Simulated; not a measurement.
A structure of (Si)7/(ZnS)7 zinc blende (110) superlattice on Si off equilibrium:

```
CELL_PARAMETERS angstrom
      3.86904     0.00000     0.00000
      0.00000     5.46735     0.00000
      0.00000     0.00000    26.99912
ATOMIC_POSITIONS crystal
  Si 0.00000 0.00000 0.00000
  Si 0.50000 0.25000 0.00000
  Si 0.50000 0.50000 0.07165
  Si 0.00000 0.75000 0.07165
  Si 0.00000 0.00000 0.14330
  Si 0.50000 0.25000 0.14330
  Si 0.50000 0.50000 0.21495
  Si 0.00000 0.75000 0.21495
  Si 0.00000 0.00000 0.28660
  Si 0.50000 0.25000 0.28660
  Si 0.50000 0.50000 0.35826
  Si 0.00000 0.75000 0.35826
  Si 0.00000 0.00000 0.42991
  Si 0.50000 0.25000 0.42991
  Zn 0.50000 0.50000 0.50134
  S  0.00000 0.75000 0.50134
  Zn 0.00000 0.00000 0.57254
  S  0.50000 0.25000 0.57254
  Zn 0.50000 0.50000 0.64375
  S  0.00000 0.75000 0.64375
  Zn 0.00000 0.00000 0.71495
  S  0.50000 0.25000 0.71495
  Zn 0.50000 0.50000 0.78616
  S  0.00000 0.75000 0.78616
  Zn 0.00000 0.00000 0.85737
  S  0.50000 0.25000 0.85737
  Zn 0.50000 0.50000 0.92857
  S  0.00000 0.75000 0.92857
```

Method: PBE (plane waves to 420 eV, PAW). Scalar-relativistic, without spin–orbit coupling. Its k-point mesh 6×5×1, Fermi–Dirac width 0.01 eV.

Task: What forces act on the atoms (eV/Å, in the order given), and what is the pressure?

Result: 
```csv
atom,Fx,Fy,Fz
Si1,0.000,-0.138,0.017
Si2,0.000,-0.203,-0.285
Si3,0.000,-0.273,0.198
Si4,0.000,-0.321,-0.287
Si5,0.000,0.157,0.006
Si6,0.000,0.099,-0.013
Si7,0.000,-0.101,0.000
Si8,0.000,-0.134,0.000
Si9,0.000,0.157,-0.006
Si10,0.000,0.099,0.013
Si11,0.000,-0.273,-0.198
Si12,0.000,-0.321,0.287
Si13,0.000,-0.138,-0.017
Si14,0.000,-0.203,0.285
Zn15,0.000,-0.336,-0.263
S16,0.000,0.883,-0.376
Zn17,0.000,0.208,0.067
S18,0.000,0.101,0.260
Zn19,0.000,-0.056,-0.008
S20,0.000,-0.033,-0.064
Zn21,0.000,0.085,0.000
S22,0.000,-0.030,0.000
Zn23,0.000,-0.056,0.008
S24,0.000,-0.033,0.064
Zn25,0.000,0.208,-0.067
S26,0.000,0.101,-0.260
Zn27,0.000,-0.336,0.263
S28,0.000,0.883,0.376
```

Pressure: -0.13 GPa.
